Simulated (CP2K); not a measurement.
Input and output of a self-consistent single point for RhCl₃ (C2/m, 8 atoms in the cell) (CP2K).

Method: LDA (Pade form), GPW, DZVP-MOLOPT-SR-GTH basis, GTH-PADE potentials (GTH_POTENTIALS) run with CP2K 2026.2.

The change in words: lattice scaled by 0.98. Reference geometry:
```xyz
8
Lattice="6.0005 0.0000 0.0000 -3.0002 5.1966 0.0000 -0.9799 -1.6973 5.8831" Properties=species:S:1:pos:R:3 pbc="T T T"
Rh    -1.5003     4.3306     0.0000
Rh     4.5006     0.8660     0.0000
Cl     3.6086     2.5978     1.3129
Cl    -1.5882     0.9015     4.5702
Cl     1.5748    -0.9247     4.5702
Cl     0.4456     4.4240     1.3129
Cl     1.5746     2.7272     4.5664
Cl     0.4458     0.7721     1.3168
```

Reference input (self-consistent single point, DFT LDA (Pade form), GPW, DZVP-MOLOPT-SR-GTH basis, GTH-PADE potentials (GTH_POTENTIALS)): CUTOFF = 500 Ry; REL_CUTOFF = 60 Ry; KPOINTS/SCHEME = MONKHORST-PACK 4 4 3; GAMMA_CENTERED = T; XC_FUNCTIONAL = PADE; Rh/BASIS_SET = DZVP-MOLOPT-SR-GTH; Rh/POTENTIAL = GTH-PADE-q17; Cl/BASIS_SET = DZVP-MOLOPT-SR-GTH; Cl/POTENTIAL = GTH-PADE-q7; METHOD = GPW; EPS_DEFAULT = 1e-10; NGRIDS = 5. This run's input differs from it in these lines:

```diff
@@ -59,5 +59,5 @@
     &CELL
-      A 6.00048200 0.00000000 0.00000000
-      B -3.00017300 5.19660900 0.00000000
-      C -0.97994800 -1.69729300 5.88312600
+      A 5.88047200 0.00000000 0.00000000
+      B -2.94016900 5.09267800 0.00000000
+      C -0.96034900 -1.66334800 5.76546300
       PERIODIC XYZ
```

Output, abridged:

```
 SCF WAVEFUNCTION OPTIMIZATION

  Step     Update method      Time    Convergence         Total energy    Change
     1 NoMix/Diag. 0.20E+00      -     0.80557223      -310.9456991331 -3.11E+02
     2 Broy./Diag. 0.20E+00      -     0.12524648      -313.0637930637 -2.12E+00
     3 Broy./Diag. 0.20E+00      -     0.06149130      -310.7811765788  2.28E+00
     4 Broy./Diag. 0.20E+00      -     0.02170805      -310.0485584872  7.33E-01
     5 Broy./Diag. 0.20E+00      -     0.01007680      -310.2841706410 -2.36E-01
     6 Broy./Diag. 0.20E+00      -     0.00129779      -310.1361098586  1.48E-01
   [... 3 lines left out ...]
    10 Broy./Diag. 0.20E+00      -     0.00003360      -310.1469101780  1.44E-03
    11 Broy./Diag. 0.20E+00      -     0.00000957      -310.1467897517  1.20E-04
    12 Broy./Diag. 0.20E+00      -     0.00000702      -310.1468214870 -3.17E-05
    13 Broy./Diag. 0.20E+00      -     0.00000095      -310.1469336710 -1.12E-04
  *** SCF run converged in    13 steps ***

  Overlap energy of the core charge distribution:               0.00000000003990
  Self energy of the core charge distribution:               -590.49877260634230
  Core Hamiltonian energy:                                    138.60728092340219
  Hartree energy:                                             181.45914685603876
  Exchange-correlation energy:                                -39.71458884410840

  Total energy:                                              -310.14693367096987

                     Mulliken Population Analysis

 #  Atom  Element  Kind  Atomic population                           Net charge
       1     Rh       1         16.996097                              0.003903
       2     Rh       1         16.996097                              0.003903
   [... lines left out ...]

 STRESS| Analytical stress tensor [bar]
 STRESS|                        x                   y                   z
 STRESS|      x        9.44451682946E+03   1.21340783968E+02   1.97138466036E+02
 STRESS|      y        1.21340783968E+02   9.58433779714E+03   3.41241941027E+02
 STRESS|      z        1.97138466036E+02   3.41241941027E+02   3.39637609235E+03
 STRESS| 1/3 Trace                                             7.47507690632E+03
```

The run converged in 13 iterations. Against the reference run the free energy drops by 14.8 meV/atom, the pressure goes from -3.97 to 0.75 GPa, the largest force goes from 0.405 to 0.314 eV/Å and the gap on the mesh goes from 1.382 to 1.518 eV.

The starting cell comes from a database of computed structures (which also holds hypothetical and non-ambient phases and stackings), without a prior relaxation at this level. For this run, on top of that: lattice scaled by 0.98. Values carry the incompleteness of an atom-centred basis.

Cost on one core of a shared machine: roughly 40 s.
